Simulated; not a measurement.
Neutral impurities on the W site of monolayer 1H WS2: relaxed bond lengths against the impurity's covalent radius (Cordero's table). All values below come from PBE, PAW (plane waves to 420 eV). Cell and caveats: 48-site cell; 3×3×1 Γ-centred k-points; no spin–orbit coupling; no Hubbard U; not converged in cell size.

```json
[
 {"impurity": "Ga", "x: covalent radius (Å)": "1.22", "y: mean distance to the nearest shell of neighbours (Å)": "2.47"},
 {"impurity": "Cr", "x: covalent radius (Å)": "1.39", "y: mean distance to the nearest shell of neighbours (Å)": "2.34"},
 {"impurity": "Zr", "x: covalent radius (Å)": "1.75", "y: mean distance to the nearest shell of neighbours (Å)": "2.52"},
 {"impurity": "Hf", "x: covalent radius (Å)": "1.75", "y: mean distance to the nearest shell of neighbours (Å)": "2.51"},
 {"impurity": "Mn", "x: covalent radius (Å)": "1.39", "y: mean distance to the nearest shell of neighbours (Å)": "?"}
]
```

### Question
Fit a straight line to the 4 complete rows and predict the last.

### Answer
Means: x = 1.527, y = 2.460; Sxx = 0.2125, Sxy = 0.0379. Slope 0.0379 / 0.2125 = 0.18, intercept 2.460 − 0.18 × 1.527 = 2.19 Å; the rows scatter by 0.08 Å about the line, and R² = 0.33, a weak trend. Prediction: 2.19 + 0.18 × 1.39 = 2.44 Å. The calculation gave 2.32 Å, 0.12 Å below the line, within twice its scatter.
